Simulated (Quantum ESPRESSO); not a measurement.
# Input and output of a self-consistent single point for Sc₂S₃O₁₂ (R-3c, 34 atoms in the cell) (Quantum ESPRESSO)

Computed with PBEsol, PseudoDojo standard norm-conserving (PBESOL) pseudopotentials (plane waves; Quantum ESPRESSO).

This input was run:

```fortran
&control
 calculation = 'scf'
 outdir = './tmp/'
 pseudo_dir = './'
 tprnfor = .true.
 tstress = .true.
/
&system
 ibrav = 5
 celldm(1) = 17.2139997932
 celldm(4) = 0.534355944796
 nat = 34
 ntyp = 3
 ecutwfc = 85
 occupations = 'fixed'
 nbnd = 118
/
&electrons
 conv_thr = 1.0d-10
/
ATOMIC_SPECIES
Sc    44.9559  Sc.upf
S     32.0600  S.upf
O     15.9990  O.upf
ATOMIC_POSITIONS crystal
Sc    0.1441100000    0.1441100000    0.1441100000
Sc    0.8558900000    0.8558900000    0.8558900000
Sc    0.3558900000    0.3558900000    0.3558900000
Sc    0.6441100000    0.6441100000    0.6441100000
S     0.0365550000    0.4634450000    0.7500000000
S     0.9634450000    0.5365550000    0.2500000000
S     0.7500000000    0.0365550000    0.4634450000
S     0.2500000000    0.9634450000    0.5365550000
S     0.4634450000    0.7500000000    0.0365550000
S     0.5365550000    0.2500000000    0.9634450000
O     0.2276900000    0.9915000000    0.3742700000
O     0.7723100000    0.0085000000    0.6257300000
O     0.3742700000    0.2276900000    0.9915000000
O     0.6257300000    0.7723100000    0.0085000000
O     0.9915000000    0.3742700000    0.2276900000
O     0.0085000000    0.6257300000    0.7723100000
O     0.1257300000    0.5085000000    0.2723100000
O     0.8742700000    0.4915000000    0.7276900000
O     0.5085000000    0.2723100000    0.1257300000
O     0.4915000000    0.7276900000    0.8742700000
O     0.2723100000    0.1257300000    0.5085000000
O     0.7276900000    0.8742700000    0.4915000000
O     0.0636900000    0.2984900000    0.9138200000
O     0.9363100000    0.7015100000    0.0861800000
O     0.9138200000    0.0636900000    0.2984900000
O     0.0861800000    0.9363100000    0.7015100000
O     0.2984900000    0.9138200000    0.0636900000
O     0.7015100000    0.0861800000    0.9363100000
O     0.5861800000    0.2015100000    0.4363100000
O     0.4138200000    0.7984900000    0.5636900000
O     0.2015100000    0.4363100000    0.5861800000
O     0.7984900000    0.5636900000    0.4138200000
O     0.4363100000    0.5861800000    0.2015100000
O     0.5636900000    0.4138200000    0.7984900000
K_POINTS automatic
2 2 2  0 0 0
```

Output (repeated stretches shortened):

```
     G-vector sticks info
     --------------------
     sticks:   dense  smooth     PW     G-vecs:    dense   smooth      PW
     Sum        6781    6781   1781               361703   361703   49087

     bravais-lattice index     =            5
     lattice parameter (alat)  =      17.2140  a.u.
     unit-cell volume          =    3416.2485 (a.u.)^3
     number of atoms/cell      =           34
     number of atomic types    =            3
     number of electrons       =       224.00
     number of Kohn-Sham states=          118
     kinetic-energy cutoff     =      85.0000  Ry
     charge density cutoff     =     340.0000  Ry
     scf convergence threshold =      1.0E-10
     mixing beta               =       0.7000
     number of iterations used =            8  plain     mixing
     Exchange-correlation= PBESOL
                           (   1   4  10   8   0   0   0)

     crystal axes: (cart. coord. in units of alat)
               a(1) = (   0.482516  -0.278581   0.830404 )
               a(2) = (   0.000000   0.557162   0.830404 )
               a(3) = (  -0.482516  -0.278581   0.830404 )

     reciprocal axes: (cart. coord. in units 2 pi/alat)
               b(1) = (  1.036234 -0.598270  0.401411 )
               b(2) = (  0.000000  1.196540  0.401411 )
               b(3) = ( -1.036234 -0.598270  0.401411 )

     ./Sc.upf
     Pseudo is Norm-conserving + core correction, Zval = 11.0
     Using radial grid of 1642 points,  6 beta functions with:

     ./S.upf
     Pseudo is Norm-conserving + core correction, Zval =  6.0
     Using radial grid of 1146 points,  6 beta functions with:

     ./O.upf
     Pseudo is Norm-conserving + core correction, Zval =  6.0
     Using radial grid of  936 points,  5 beta functions with:

     atomic species   valence    mass     pseudopotential
     Sc               11.00    44.95590     Sc( 1.00)
     S                 6.00    32.06000     S ( 1.00)
   [... lines left out ...]
         4        Sc     tau(   4) = (   0.0000000  -0.0000000   1.6046144  )
         5        S      tau(   5) = (  -0.3442489   0.0390947   1.0380049  )
         6        S      tau(   6) = (   0.3442489  -0.0390947   1.4532068  )
   [... 23 lines left out ...]
        30        O      tau(  30) = (  -0.0723147   0.1725725   1.4747973  )
        31        O      tau(  31) = (  -0.1856096   0.0236599   1.0164144  )
        32        O      tau(  32) = (   0.1856096  -0.0236599   1.4747973  )
        33        O      tau(  33) = (   0.1132948   0.1489127   1.0164144  )
        34        O      tau(  34) = (  -0.1132948  -0.1489127   1.4747973  )

     number of k points=     4
                       cart. coord. in units 2pi/alat
        k(    1) = (   0.0000000   0.0000000   0.0000000), wk =   0.2500000
        k(    2) = (   0.5181172   0.2991351  -0.2007055), wk =   0.7500000
        k(    3) = (   0.5181172  -0.2991351  -0.4014111), wk =   0.7500000
        k(    4) = (   0.0000000   0.0000000  -0.6021166), wk =   0.2500000

     Dense  grid:   361703 G-vectors     FFT dimensions: ( 108, 108, 108)

     Initial potential from superposition of free atoms

     starting charge     223.9898, renormalised to     224.0000
     Self-consistent Calculation

     iteration #  1     ecut=    85.00 Ry     beta= 0.70
     Davidson diagonalization with overlap
     ethr =  1.00E-02,  avg # of iterations =  2.0

     total energy              =   -1307.31908848 Ry
     estimated scf accuracy    <       8.98812318 Ry

     iteration #  2     ecut=    85.00 Ry     beta= 0.70
     Davidson diagonalization with overlap
     ethr =  4.01E-03,  avg # of iterations =  3.0

     total energy              =   -1310.49742815 Ry
     estimated scf accuracy    <       6.96026978 Ry

     iteration #  3     ecut=    85.00 Ry     beta= 0.70
     Davidson diagonalization with overlap
     ethr =  3.11E-03,  avg # of iterations =  2.0

     total energy              =   -1311.47584130 Ry
     estimated scf accuracy    <       0.18877520 Ry

   [... 12 blocks of this kind left out ...]

     iteration # 16     ecut=    85.00 Ry     beta= 0.70
     Davidson diagonalization with overlap
     ethr =  7.52E-13,  avg # of iterations =  5.0

     total energy              =   -1311.64011497 Ry
     estimated scf accuracy    <          1.1E-10 Ry

     iteration # 17     ecut=    85.00 Ry     beta= 0.70
     Davidson diagonalization with overlap
     ethr =  1.00E-13,  avg # of iterations =  4.8
     End of self-consistent calculation

          k = 0.0000 0.0000 0.0000 ( 45251 PWs)   bands (ev):

   -45.7745 -45.7744 -45.7744 -45.7744 -24.5938 -24.5750 -24.5750 -24.5750
   -24.5719 -24.5712 -24.5621 -24.5621 -24.5598 -24.5598 -24.5576 -24.5576
   -21.1192 -21.0255 -21.0255 -20.9941 -20.9941 -20.9785 -16.8199 -16.8167
   -16.8128 -16.6893 -16.6893 -16.6639 -16.6639 -16.6583 -16.6583 -16.6331
   -16.6331 -16.6205 -16.5787 -16.5720 -16.5720 -16.5459 -16.5459 -16.5346
    -7.3859  -6.7924  -6.7924  -6.5508  -6.5508  -6.4491  -5.1730  -4.7219
    -4.6782  -4.6468  -4.6468  -4.5305  -4.5305  -4.4325  -4.4325  -4.2908
    -4.2908  -4.1806  -4.1393  -4.0442  -4.0442  -4.0204  -3.9113  -3.9113
    -1.5997  -1.4515  -1.4464  -1.3524  -1.3524  -1.2989  -1.2989  -1.2901
    -1.2901  -1.1424  -1.0845  -1.0845  -1.0089  -1.0089  -0.8929  -0.7362
    -0.7362  -0.5981  -0.5681  -0.5681  -0.4942  -0.4522  -0.4522  -0.3988
    -0.3076  -0.2472  -0.2472  -0.1438  -0.1427  -0.1427   0.7453   0.7799
     0.7799   1.1343   1.1343   1.3085   1.3288   1.3288   1.4726   1.5272
     1.5680   1.5680   1.6727   1.6727   1.7077   1.8845   1.8845   1.9906
     6.5019   6.5019   6.6235   6.6581   6.6581   6.6905

          k = 0.5181 0.2991-0.2007 ( 45202 PWs)   bands (ev):

   -45.7744 -45.7744 -45.7744 -45.7744 -24.5840 -24.5840 -24.5744 -24.5744
   -24.5698 -24.5698 -24.5663 -24.5663 -24.5587 -24.5587 -24.5575 -24.5575
   -21.0467 -21.0467 -21.0136 -21.0136 -21.0095 -21.0095 -16.8082 -16.8082
   -16.7296 -16.7296 -16.6920 -16.6920 -16.6631 -16.6631 -16.6173 -16.6173
   -16.6139 -16.6139 -16.5867 -16.5867 -16.5772 -16.5772 -16.5659 -16.5659
    -6.9278  -6.9278  -6.7331  -6.7331  -6.6867  -6.6867  -4.9310  -4.9310
    -4.7084  -4.7084  -4.6388  -4.6388  -4.3230  -4.3230  -4.2392  -4.2392
    -4.2180  -4.2180  -4.1723  -4.1723  -4.0353  -4.0353  -3.9471  -3.9471
    -1.5456  -1.5456  -1.4466  -1.4466  -1.3797  -1.3797  -1.2648  -1.2648
    -1.1487  -1.1487  -0.9660  -0.9660  -0.8531  -0.8531  -0.7921  -0.7921
    -0.7246  -0.7246  -0.6216  -0.6216  -0.5350  -0.5350  -0.4478  -0.4478
   [... lines left out ...]
     highest occupied, lowest unoccupied level (ev):     1.9906    6.5019
!    total energy              =   -1311.64011497 Ry
   [... lines left out ...]

     convergence has been achieved in  17 iterations

     Forces acting on atoms (cartesian axes, Ry/au):

     atom    1 type  1   force =     0.00000000    0.00000000    0.00152763
     atom    2 type  1   force =    -0.00000000   -0.00000000   -0.00152763
     atom    3 type  1   force =     0.00000000    0.00000000   -0.00152763
     atom    4 type  1   force =    -0.00000000   -0.00000000    0.00152763
     atom    5 type  2   force =    -0.00231530    0.00401022    0.00000000
     atom    6 type  2   force =     0.00231530   -0.00401022   -0.00000000
   [... 23 lines left out ...]
     atom   30 type  3   force =     0.00896104   -0.02079223    0.00639745
     atom   31 type  3   force =     0.02248712   -0.00263563   -0.00639745
     atom   32 type  3   force =    -0.02248712    0.00263563    0.00639745
     atom   33 type  3   force =    -0.01352608   -0.01815660   -0.00639745
     atom   34 type  3   force =     0.01352608    0.01815660    0.00639745

     Total force =     0.112667     Total SCF correction =     0.000008

          total   stress  (Ry/bohr**3)                   (kbar)     P=        6.18
   0.00004364   0.00000000   0.00000000            6.42        0.00        0.00
   0.00000000   0.00004364   0.00000000            0.00        6.42        0.00
   0.00000000   0.00000000   0.00003869            0.00        0.00        5.69

   JOB DONE.
```

The run converged in 17 iterations.

The starting cell comes from a database of computed structures (which also holds hypothetical and non-ambient phases and stackings), without a prior relaxation at this level. Its lattice was rescaled by a random factor within 2.5 % of one.

Cost on one core of a shared machine: roughly 30 min.
